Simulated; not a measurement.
## GaSb: pressure series

Take GaSb in the zinc blende structure (space group F-43m, No. 216; a = 6.134 Å) as the base.

Cell and atoms are relaxed at each pressure.

All numbers come from r2SCAN (plane waves to 500 eV, PAW, no spin-orbit coupling), earlier PAW set.

Notes on the quantities. electron mass: principal values.

```tsv
variant	band gap	electron mass	volume per atom
base	0.41 eV	0.023 mₑ (at Γ)	28.84 Å³
pressure −2 GPa	[?]	–	[?]
pressure −1 GPa	0.26 eV	–	29.42 Å³
pressure 0.3 GPa	0.46 eV	0.025 mₑ (at Γ)	28.68 Å³
pressure 0.7 GPa	0.51 eV	0.028 mₑ (at Γ)	28.48 Å³
pressure 1.5 GPa	0.61 eV	0.033 mₑ (at Γ)	28.09 Å³
pressure 3 GPa	0.80 eV	0.042 mₑ (at Γ)	27.43 Å³
pressure 5 GPa	0.87 eV	0.092, 0.093, 1.8 mₑ (at L)	26.67 Å³
pressure 7.5 GPa	0.94 eV	0.18, 0.18, 1.0 mₑ (off the special points)	25.86 Å³
pressure 10 GPa	0.89 eV	0.18, 0.18, 1.0 mₑ (off the special points)	25.16 Å³
```

Question: Some entries are withheld; estimate them.

Answer: 
- pressure −2 GPa, band gap: 0.10 eV
- pressure −2 GPa, volume per atom: 30.08 Å³

Spin-orbit coupling, missing from the scalar runs, can matter with Sb. Load acts through the strain it causes; cell and atoms are relaxed under it. Effective masses come from finite differences of ±0.01 Å⁻¹. One number stands for values within 4 % of each other. Stability against distortions was not tested. Tetrahedral semiconductors of this kind turn to denser phases somewhere between about 1 and 50 GPa; those were not computed, so compressed cells here can lie past the real transition. A zero or small gap of GaSb under pressure −2 GPa and GaSb under pressure −1 GPa can be the functional's error rather than a property of the material.

The program is an electronic-structure code.
